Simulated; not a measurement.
Results of r²SCAN+rVV10 (plane waves, PAW) for HgBr (I4/mmm, No. 139).

Run with plane-wave cutoff 500 eV, 12×12×12 k mesh, Fermi–Dirac smearing 0.05 eV, scalar-relativistic PAW data made under PBE.

Cell (relaxed at this level):

```cif
data_Br2Hg2
_chemical_formula_sum 'Hg2 Br2'
_space_group_name_H-M_alt 'P 1'
_space_group_IT_number 1
_cell_length_a 6.50507
_cell_length_b 6.50507
_cell_length_c 6.50507
_cell_angle_alpha 138.525
_cell_angle_beta 138.525
_cell_angle_gamma 60.100
loop_
_space_group_symop_operation_xyz
  'x, y, z'
loop_
_atom_site_label
_atom_site_type_symbol
_atom_site_fract_x
_atom_site_fract_y
_atom_site_fract_z
_atom_site_occupancy
Hg1 Hg 0.88555 0.88555 0.00000 1
Hg2 Hg 0.11445 0.11445 0.00000 1
Br1 Br 0.65601 0.65601 0.00000 1
Br2 Br 0.34399 0.34399 0.00000 1
```

### Question
Predict the band gap.

### Answer

band gap: 2.18 eV (on the SCF k mesh)

Spin–orbit coupling is not included; with these elements it can move the gap by several tenths of an eV or more.

Static lattice: no zero-point or thermal effects.

The program is a quantum-chemistry and plane-wave code.
